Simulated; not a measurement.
A periodic cell of Pd (fcc) whose third vector is tilted, so that it holds one planar fault; atoms relaxed along the normal.

```xyz
10
Lattice="3.9456 0.0000 0.0000 0.0000 2.7900 0.0000 0.0000 0.4650 13.9500" Properties=species:S:1:pos:R:3 pbc="T T T"
Pd     0.0000     0.0000    13.2144
Pd     1.9728     1.3950     0.7356
Pd     0.0000     0.0000     2.0882
Pd     1.9728     1.3950     3.4982
Pd     0.0000     0.0000     4.8855
Pd     1.9728     1.3950     6.2798
Pd     0.0000     0.0000     7.6701
Pd     1.9728     1.3950     9.0645
Pd     0.0000     0.0000    10.4518
Pd     1.9728     1.3950    11.8617
```

k-points: Γ-centred 10×14×3 mesh; occupations: Fermi-Dirac, 0.10 eV; spin polarisation not allowed. No spin-orbit coupling.

Task: By how much is the crystal slipped, and what fault energy does the program with PBE give against the unslipped cell?

Result: On the {110} plane the upper crystal moved by 2/12 of 1/2<110>, a shift of (0.00, 0.47) Å; the fault energy is 207 mJ/m² at the held height of the stack.
